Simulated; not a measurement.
Input for (SiC)7/(GaN)7 zinc blende (110) superlattice on GaN +3.0% (GaN held in this type, which need not be the stable form):

Input:
```yaml
crystal:
  lattice:
    - [3.312822653, 0.0, 0.0]
    - [0.0, 4.684984878, 0.0]
    - [0.0, 0.0, 21.759588278]
  atoms:
    - { symbol: Si, position: [0.0, -0.010184813, -0.002899317] }
    - { symbol: C, position: [0.5, 0.221586003, -0.001491859] }
    - { symbol: Si, position: [0.5, 0.478918615, 0.06686838] }
    - { symbol: C, position: [0.0, 0.726047414, 0.065712983] }
    - { symbol: Si, position: [0.0, -0.020039085, 0.136713208] }
    - { symbol: C, position: [0.5, 0.227474258, 0.137138425] }
    - { symbol: Si, position: [0.5, 0.479060407, 0.207101343] }
    - { symbol: C, position: [0.0, 0.72678193, 0.207101343] }
    - { symbol: Si, position: [0.0, -0.020039085, 0.277489478] }
    - { symbol: C, position: [0.5, 0.227474258, 0.277064261] }
    - { symbol: Si, position: [0.5, 0.478918615, 0.347334305] }
    - { symbol: C, position: [0.0, 0.726047414, 0.348489703] }
    - { symbol: Si, position: [0.0, -0.010184813, 0.417102003] }
    - { symbol: C, position: [0.5, 0.221586003, 0.415694545] }
    - { symbol: Ga, position: [0.5, 0.506638409, 0.486668883] }
    - { symbol: N, position: [0.0, 0.773296239, 0.486420522] }
    - { symbol: Ga, position: [0.0, 0.025540767, 0.561076298] }
    - { symbol: N, position: [0.5, 0.271144919, 0.562281742] }
    - { symbol: Ga, position: [0.5, 0.526121704, 0.634343903] }
    - { symbol: N, position: [0.0, 0.771438791, 0.633917981] }
    - { symbol: Ga, position: [0.0, 0.026596494, 0.707101343] }
    - { symbol: N, position: [0.5, 0.271594727, 0.707101343] }
    - { symbol: Ga, position: [0.5, 0.526121704, 0.779858782] }
    - { symbol: N, position: [0.0, 0.771438791, 0.780284704] }
    - { symbol: Ga, position: [0.0, 0.025540767, 0.853126388] }
    - { symbol: N, position: [0.5, 0.271144919, 0.851920944] }
    - { symbol: Ga, position: [0.5, 0.506638409, 0.927533803] }
    - { symbol: N, position: [0.0, 0.773296239, 0.927782164] }
basis:
  ecutwfc: 500
  ecutrho_ratio: 4
  xc_grid: 4
kpoints:
  mp_grid: { grid: [7, 5, 1] }
hamiltonian:
  xc: r2scan
  dispersion: none
  pseudopotentials: { kind: paw }
scf:
  n_extra_bands: 16
  occupations: { method: fermi_dirac, width: 0.01 }
  convergence: { dr2_threshold: 0.000000001 }
output:
  eigenstates:
    kpoints:
      - [0, 0, 0]
      - [0, 0, 0.5]
      - [0.5, 0.5, 0]
      - [0.5, 0, 0]
      - [0, 0.5, 0]
    e_range: [-4, 6]
    localisation: true
  eigenvalues: true
```

Computed with r2SCAN (plane waves to 500 eV, PAW). Spin–orbit coupling is left out. Its k-point mesh 7×5×1, Fermi–Dirac width 0.01 eV.

### Question
What does the end of the output print (band table and long remarks left out, numbers rounded to eight decimals)?

### Answer
```
SCF converged after 11 iterations
Free energy (F): -35470.854089 eV
Harris-Foulkes:  -35470.854089 eV  (|F-HF|=8.00e-11)
Internal energy: -35470.854089 eV  (E = F + TS)
E sigma→0 (E₀):  -35470.854089 eV
Fermi energy:    9.250213 eV
--- Per-component energies (eV) ---
  E_band       = -171.464138
  E_kinetic    = 2611.788867
  E_local      = -38202.194472  (includes V_loc(G=0)·N_el)
  E_nonlocal   = 3672.998663
  E_hartree    = 18339.802448
  E_xc         = -1536.755191
  E_vxc        = -1801.547640  (∫ρ·V_xc dr)
  E_paw        = -19297.601028  (= ΣΔE_a)
  E_vpaw       = -3225.113923  (= ΣTr[D̂ρ^β])
  E_aug_tail   = -0.000144  (compensation charges beyond the density's cutoff)
  E_vtau       = 92.999301  (kinetic-family band-sum trace: ∫τ·v_τ [+ j·A + Jᵃ·Aᵃ] dr)
  E_ewald      = -1053.406344
  E_core_change = -5.486888  (= ΣΔE_core)
  E_smearing   = 0.000000  (= −TS)
  E_closure    = 0.000000  (closes the sum)
  Σ components = -35470.854089   (vs F -35470.854089, Δ=0.00e0)
```

Cost: about 110 core-seconds (a rough figure).
